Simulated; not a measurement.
A calculation on Li₂O₂ (P6₃/mmc, No. 194) returned lattice constant a 3.123 Å, lattice parameter c 7.565 Å, equilibrium volume per atom 7.99 Å³/atom, formation enthalpy -1.452 eV/atom.

Which level of theory produced these numbers?
A) PBEsol
B) PBE
C) LDA
D) r²SCAN+rVV10

A, PBEsol

The others give: LDA 3.060 Å, 7.412 Å, 7.51 Å³/atom, -1.685 eV/atom; r²SCAN+rVV10 3.101 Å, 7.563 Å, 7.87 Å³/atom, -1.566 eV/atom; PBE 3.161 Å, 7.691 Å, 8.32 Å³/atom, -1.408 eV/atom.

Unless a cell is named, each level is at its own relaxed cell (LDA 7.51, PBE 8.32, PBEsol 7.99, r²SCAN+rVV10 7.87 Å³/atom).

Caveats: the relaxation could not lower the start's symmetry, so the cell can be a saddle point above a distorted one (LDA, r²SCAN+rVV10, PBE, PBEsol). The program's density-functional and Hartree–Fock values are scalar-relativistic unless marked +SOC, with PAW data made under PBE.
